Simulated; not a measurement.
# S vacancy (broken-bond start) (zinc-blende ZnS host)

Calculation: PBE, PAW (plane waves to 420 eV). Cell: 64 sites, 2×2×2 repeats of a cell of 8 atoms; final energies on a 2×2×2 shifted mesh. Sites at the start: the S site; a neighbour pushed 0.95 Å away from the vacancy. Energies of charged states are corrected for periodic images (point charge plus alignment at distant sites). Dielectric constants: PBE linear response of the host. Host gap at this level: 2.01 eV. These values are not converged in cell size to better than tenths of an eV. PBE underestimates the host's gap, which shifts levels and can delocalise carriers. Spin–orbit coupling is left out. Each state is the lowest found from its start.

Formation energies E_f are given with the Fermi level at the valence-band maximum. Chemical conditions: S-rich (Δμ(S) = 0.00 eV; only phases computed here count, gases as isolated molecules at 0 K); Zn-rich (Δμ(S) = -1.65 eV; only phases computed here count, gases as isolated molecules at 0 K). Reference phases: S: S8 molecule in a box.

Charges with a result: +2, +1, 0. Others weren't obtained, and one of them could lie lower, also by skipping a charge.

| charge | moment (μB) | largest move off a lattice site (Å) | image correction with alignment (eV) | E_f, S-rich (eV) | E_f, Zn-rich (eV) |
|---|---|---|---|---|---|
| +2 | not spin-polarised | 0.58 | 0.33 | 1.29 | -0.36 |
| +1 | 1.0 | 0.19 | 0.00 | 2.84 | 1.19 |
| 0 | not spin-polarised | 0.52 | 0.01 | 3.62 | 1.97 |

No other site or start that was run ended lower by more than 0.1 eV.

Transition levels above the valence-band maximum: ε(+2/+1) = 1.55 eV; ε(+1/0) = 0.78 eV. On the lower envelope of the bound states, inside the gap: (+2/0) at 1.17 eV; the others aren't thermodynamic.

Flagged in the runs: a strain field that reaches the edge of the cell.
